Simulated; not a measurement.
## A computed series for NbN: alloy series

Take NbN in the rock salt structure (space group Fm-3m, No. 225; a = 4.380 Å) as the base.

The other end (x = 1) is VN in the rock salt structure (space group Fm-3m, No. 225): 8.45 Å³/atom, gap zero.

V replaces a fraction x of Nb; each row is one arrangement (x, atoms in the cell, starting space group or random), fully relaxed.

Calculations: plane-wave PAW DFT at the PBEsol level (unnamed code 420 eV), no SOC.

Notes on the quantities. mixing energy: to 0.01 eV only: unlike meshes or grids; deviation of the volume from the linear: Vegard-type) interpolation.

| variant | mixing energy | deviation of the volume from the linear | density | shortest interatomic distance |
|---|---|---|---|---|
| base | – | – | 8.45 g/cm³ | 219.0 pm |
| x(V) = 0.25, 8 atoms, Pm-3m | +0.03 eV/atom | +1.1 % | 7.92 g/cm³ | 216.2 pm |
| x(V) = 0.333, 6 atoms, Immm | +0.02 eV/atom | +0.8 % | 7.79 g/cm³ | 207.3 pm |
| x(V) = 0.5, 8 atoms, Pmmn | +0.02 eV/atom | +0.5 % | 7.49 g/cm³ | 207.0 pm |
| x(V) = 0.667, 6 atoms, I4/mmm | +0.04 eV/atom | +1.4 % | 7.08 g/cm³ | 196.8 pm |
| x(V) = 0.75, 8 atoms, I4/mmm | +0.03 eV/atom | ? | 6.93 g/cm³ | ? |
| x(V) = 0.75, 8 atoms, Pm-3m | +0.04 eV/atom | +1.2 % | 6.91 g/cm³ | 208.5 pm |

Q: Some entries are withheld; estimate them.

A: 
- x(V) = 0.75, 8 atoms, I4/mmm, deviation of the volume from the linear: +0.9 %
- x(V) = 0.75, 8 atoms, I4/mmm, shortest interatomic distance: 201.8 pm

Other magnetic orders, which the real material may have, were not ruled out. Each cell is one ordered arrangement of few atoms, which overstates ordering effects compared with a random alloy. Whether these cells are dynamically stable was not tested. Seeded moments were not kept for Nb → V, x(V) = 0.5, 8 atoms, Pmmn, x(V) = 0.667, 6 atoms, I4/mmm and x(V) = 0.75, 8 atoms, I4/mmm and more. Spin-polarised in the final run: Nb3VN4 and Nb2VN3; the other runs are not.
